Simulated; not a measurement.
rock salt PbSe, (001) cell, strained to SnSe (held in plane at the lattice of SnSe): strain -2.45 and -2.45 % in plane, +0.54 % along the normal after relaxing.

```xyz
4
Lattice="4.2886 0.0000 0.0000 0.0000 4.2886 0.0000 0.0000 0.0000 6.2509" Properties=species:S:1:pos:R:3 pbc="T T T"
Pb     0.0000     0.0000     0.0000
Se     2.1443     2.1443     0.0000
Pb     2.1443     2.1443     3.1254
Se     0.0000     0.0000     3.1254
```

Levels used, each named beside its values: PBE (plane waves to 420 eV, PAW); PBE with spin-orbit coupling (plane waves to 420 eV, PAW); HSE06 (plane waves to 420 eV, PAW); HSE06 with spin-orbit coupling (plane waves to 420 eV, PAW). Geometries and values that name no level are of the first. Values not marked SOC have no spin–orbit coupling. Its k-point mesh 7×7×5, Fermi–Dirac width 0.01 eV. HSE06 ran on meshes of its own (5×5×3, 4×4×3); its edges and gaps are taken over the mesh and over extra points off it, mostly where PBE has its edges.

All levels ran on one geometry.

| level | mesh | gap (eV) | valence edge over the mean potential (eV) | conduction edge (eV) |
|---|---|---|---|---|
| PBE | 7×7×5 | 0.27 | 3.28 | 3.55 |
| HSE06 | 5×5×3 | 0.66 | 3.02 | 3.68 |
| PBE+SOC | 7×7×5 | 0.22 | 3.05 | 3.27 |
| HSE06+SOC | 4×4×3 | 0.10 | 3.03 | 3.13 |
